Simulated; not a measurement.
ScAl3 (I4/mmm), PBEsol, DFPT electron-phonon coupling, linearised Boltzmann equation run with an electronic-structure code: phonon-limited resistivity 11.9 μΩ·cm at 300 K along x (a = (-1.99, 1.99, 4.38) Å; b = (1.99, -1.99, 4.38) Å; c = (1.99, 1.99, -4.38) Å), 16.6 μΩ·cm at 400 K, current-weighted mean free path 9.8 nm, Drude plasma energy 5.60 eV.

Task: Estimate the resistivity of a 20 nm square wire with diffuse walls from ρ ≈ ρ₀(1 + 3ℓ/4d).

Result: 1 + 0.75 × 9.8/20 = 1.37, so ρ ≈ 16.3 μΩ·cm and a line 1 μm long has 407 Ω. The formula is the free-electron limit for d well above ℓ; grain boundaries add to it.

Task: Estimate the electronic thermal conductivity at 300 K by the Wiedemann-Franz law (L₀ = 2.44×10⁻⁸ W·Ω/K²).

Result: L₀T/ρ = 2.44×10⁻⁸ × 300/(11.9×10⁻⁸) = 61.5 W/(m·K). Inelastic scattering puts the true Lorenz number somewhat under L₀ near and below the Debye temperature.

Task: What Drude relaxation time do resistivity and plasma energy imply?

Result: ω_p = 8.51e15 s⁻¹, so τ = 1/(ε₀ ω_p² ρ) = 13.1 fs, a damping ħ/τ of 50.2 meV.

A metal at this level (no band gap). Only scattering by harmonic phonons is included (no impurities, grain boundaries, electron-electron scattering or thermal expansion). Spin-orbit coupling is left out. The run warned that the eigensolver left some states short of its tolerance. Halving the electron mesh (20x20x20) moves the resistivity by up to 5 % at 300 K, the mean free path by up to 4 %. Smearing 0.20 eV; phonons on a 5x5x5 q mesh, which this run doesn't test.

Computed structure with no diffraction record at hand here (it may be known, metastable or hypothetical): ScAl3 (I4/mmm).
